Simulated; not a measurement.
```yaml
crystal:
  lattice:
    - [-5.96972, 5.96443, 5.96137]
    - [5.95860, -5.96466, 5.95048]
    - [5.96362, 5.95857, -5.96160]
  atoms:
    - { symbol: Cd, position: [0.00798, 0.25836, 0.75632] }
    - { symbol: Zn, position: [0.00063, 0.50506, 0.49910] }
    - { symbol: Zn, position: [0.99775, 0.74133, 0.24987] }
    - { symbol: Zn, position: [0.25403, 0.99682, 0.75293] }
    - { symbol: Cd, position: [0.00058, 0.99658, 0.00121] }
    - { symbol: Cd, position: [0.25407, 0.25166, 0.50448] }
    - { symbol: Cd, position: [0.24629, 0.50178, 0.24936] }
    - { symbol: Zn, position: [0.49248, 0.75366, 0.75524] }
    - { symbol: Zn, position: [0.25330, 0.75312, 0.99645] }
    - { symbol: Cd, position: [0.49331, 0.99777, 0.49870] }
    - { symbol: Zn, position: [0.50184, 0.24715, 0.23885] }
    - { symbol: Cd, position: [0.75186, 0.50346, 0.75347] }
    - { symbol: Zn, position: [0.50335, 0.49953, 0.99971] }
    - { symbol: Cd, position: [0.75131, 0.74285, 0.49564] }
    - { symbol: Cd, position: [0.74481, 0.99753, 0.24250] }
    - { symbol: Zn, position: [0.74145, 0.25151, 0.00290] }
    - { symbol: Se, position: [0.27110, 0.52054, 0.00602] }
    - { symbol: Se, position: [0.24524, 0.74914, 0.74838] }
    - { symbol: Se, position: [0.23200, 0.98415, 0.50042] }
    - { symbol: Se, position: [0.49542, 0.24921, 0.99397] }
    - { symbol: Se, position: [0.26738, 0.25241, 0.25144] }
    - { symbol: Se, position: [0.50251, 0.51762, 0.76521] }
    - { symbol: Se, position: [0.50228, 0.74924, 0.51637] }
    - { symbol: Se, position: [0.73794, 0.00268, 0.98524] }
    - { symbol: Se, position: [0.48684, 0.00046, 0.23767] }
    - { symbol: Se, position: [0.74987, 0.24977, 0.76502] }
    - { symbol: Se, position: [0.74836, 0.48125, 0.48635] }
    - { symbol: Se, position: [0.01706, 0.74867, 0.01645] }
    - { symbol: Se, position: [0.75100, 0.73843, 0.23567] }
    - { symbol: Se, position: [0.01460, 0.99986, 0.74966] }
    - { symbol: Se, position: [0.99862, 0.26345, 0.49713] }
    - { symbol: Se, position: [0.98474, 0.49494, 0.24828] }
```

The mixing enthalpy is taken against the end members in the zinc blende type (which need not be the stable form of CdSe), relaxed in the same cell and mesh.

Method: PBE (plane waves to 420 eV, PAW). Spin–orbit coupling is left out; PBE gaps are too small against experiment. Its k-point mesh 3×3×3, Fermi–Dirac width 0.01 eV.

### Question
Give the composition and order of this alloy cell, and its volume, bond lengths, mixing enthalpy and gap.

### Answer
A 32-atom cell of (Zn,Cd)Se started in the zinc blende structure, site fractions Zn 0.500, Cd 0.500, short-range order -0.04 in the first shell of the mixed sites (0 is random, a negative value favours unlike neighbours), space group P1 at the end.
- volume per atom = 26.46 Å³
- Cd–Se bonds = 2.667 Å on average, from 2.652 to 2.687 (32)
- Se–Zn bonds = 2.501 Å on average, from 2.473 to 2.537 (32)
- mixing enthalpy per site of the mixed sublattice = 22 meV
- departure of the mean lattice parameter from Vegard's line = under 0.15 %, inside the noise of the relaxations
- PBE gap over the mesh and listed points off it = 0.73 eV
- gap bowing from this cell (PBE) = 0.4 eV
